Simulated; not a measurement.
zinc blende BeS, (001) cell, strained to BAs (held in plane at the lattice of BAs): strain -1.36 and -1.36 % in plane, +1.04 % along the normal after relaxing.

```yaml
crystal:
  lattice:
    - [3.40104, 0.00000, 0.00000]
    - [0.00000, 3.40104, 0.00000]
    - [0.00000, 0.00000, 4.92663]
  atoms:
    - { symbol: Be, position: [0.00000, 0.00000, 0.00000] }
    - { symbol: S, position: [0.50000, 0.00000, 0.25000] }
    - { symbol: Be, position: [0.50000, 0.50000, 0.50000] }
    - { symbol: S, position: [0.00000, 0.50000, 0.75000] }
```

Levels used, each named beside its values: PBE (plane waves to 420 eV, PAW); HSE06 (plane waves to 420 eV, PAW). Geometries and values that name no level are of the first. Spin–orbit coupling is left out; PBE gaps are too small against experiment. Its k-point mesh 9×9×6, Fermi–Dirac width 0.01 eV. HSE06 ran on meshes of its own (6×6×4); its edges and gaps are taken over the mesh and over extra points off it, mostly where PBE has its edges.

All levels ran on one geometry.

```
level   mesh    gap (eV)  valence edge over the mean potential (eV)  conduction edge (eV)
-----  -----  ----------  -----------------------------------------  --------------------
PBE    9×9×6        3.00                                       2.90                  5.90
HSE06  6×6×4  (withheld)                                 (withheld)            (withheld)
```

Q: What belongs in the gaps?

A: 
- HSE06, gap (eV): 3.95
- HSE06, valence edge over the mean potential (eV): 2.25
- HSE06, conduction edge (eV): 6.20
